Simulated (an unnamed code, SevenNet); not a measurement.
How the lattice parameter a of SiO₂ (P4₁2₁2, No. 92) moves with the method

No measured value is used here.

| level (code) | value (Å) |
|---|---|
| SevenNet-l3i5 (SevenNet) | 5.095 |
| LDA (unnamed code) | 4.943 |
| PBE (unnamed code) | 5.084 |
| r²SCAN+rVV10 (unnamed code) | ___ |

Task: What belongs in the gaps?

Result: 
- r²SCAN+rVV10 (unnamed code), value (Å): 4.896

Cutoffs differ between the levels. The unnamed code's density-functional and Hartree–Fock values are scalar-relativistic unless marked +SOC, with PAW data made under PBE.

Machine-learned potentials (SevenNet-l3i5) are trained on DFT data, which may include these solids.
